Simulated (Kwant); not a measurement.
Model: Hückel tight-binding model, one pz orbital an atom, one spin, coherent transport at 0 K (Kwant). Conductance is in e²/h.

Model system: π system c1ccncc1 between two chain leads. The π system is taken as planar. Atoms are numbered from 0 in the order of the SMILES. Site energies (eV, carbon 0): [0.0, 0.0, 0.0, -1.2, 0.0, 0.0]. Bonds (i, j, β in eV): (0,1,-2.4) (1,2,-2.4) (2,3,-2.4) (3,4,-2.4) (4,5,-2.4) (5,0,-2.4). Leads: chains of hopping −3.6 eV, joined by −0.72 eV to atoms 0 and 1.

Site energies and bond integrals are typed Hückel values.

Sweep values stay those of the base run.

One input was changed, with this effect: transmission at E = 0 0.0036 → < 1e-12.

Problem. Which change was it?
(A) contacts moved from atoms [0, 1] to [1, 4]
(B) contacts moved from atoms [0, 1] to [2, 4]
(C) contacts moved from atoms [0, 1] to [0, 2]
(D) contacts moved from atoms [0, 1] to [1, 2]
(E) contacts moved from atoms [0, 1] to [1, 5]

Solution. E, contacts moved from atoms [0, 1] to [1, 5]
